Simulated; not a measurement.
# Au: 5 layers

The reference is Au in the fcc (Cu type) structure (space group Fm-3m, No. 225; a = 4.1572 Å). Axes: x, y, z lie along the cube axes.

The change: a free-standing slab of 5 layers (5 atoms, 1 a layer) is cut normal to [111], with 15 Å of vacuum and the in-plane cell held at bulk.

All numbers come from plane-wave PAW DFT at the PBE level (unnamed code 420 eV), spin-orbit coupling left out. Γ-centred 18×18×1 mesh, Fermi–Dirac width 0.05 eV, for the changed cell.

Shortest interatomic distance: 2.922 Å (base 2.940 Å)
Band gap: zero (base zero)
Excess energy per area of both faces (slab less bulk energy over the cell's area: twice a surface energy): 1.5 J/m² (uncertain by up to 0.1 J/m²)
Thickness between the outermost nuclei: 9.61 Å
Change of the spacing d12 from its bulk value of 2.400 Å: +1.1 %
Change of the spacing d23 from its bulk value of 2.400 Å: -0.9 %

Final structure:

```
Au
1.0
    2.93957     0.00000     0.00000
    1.46978     2.54574     0.00000
    0.00000     0.00000    24.60059
Au
5
Cartesian
  0.73489  -0.42429   7.49375
  2.20468  -1.27287   9.92126
  3.67446  -2.12145  12.30029
  5.14424  -2.97003  14.67933
  6.61403  -3.81861  17.10684
```

Slab and bulk use different k-meshes, which limits the precision of the excess energy. Whether these cells are dynamically stable was not tested.
